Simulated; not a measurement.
Start from KF in the rock salt structure (space group Fm-3m, No. 225; a = 5.421 Å). Axes: x, y, z lie along the cube axes.

All numbers come from Kohn–Sham DFT with the PBE functional, run with PAW and 420 eV plane waves, no spin-orbit coupling.

For the base:

The band gap is 5.96 eV. The valence-band top at Γ is 0.00, 0.00, 0.00 eV.

The change: tensor shear ε_xy = +1.14 % (engineering shear γ = 0.0228); the atoms relax in the strained cell.

Task: How does this affect the band gap?

Result: The band gap falls by 0.01 eV (5.96 eV → 5.95 eV).

Task: How does this affect the valence-band top at Γ?

Result: The valence-band top at Γ (three highest levels, from the VBM) goes from 0.00, 0.00, 0.00 eV to 0.00, -0.01, -0.02 eV.

Task: How does this affect the energy relative to the base?

Result: The energy increases by 0.4 meV/atom.

Task: Estimate the effect on the stress.

Result: The stress (xx, yy, zz, yz, xz, xy; compression positive) is (0.00, 0.00, -0.01, 0.00, 0.00, -0.31) GPa.

No phonon test of stability was made.
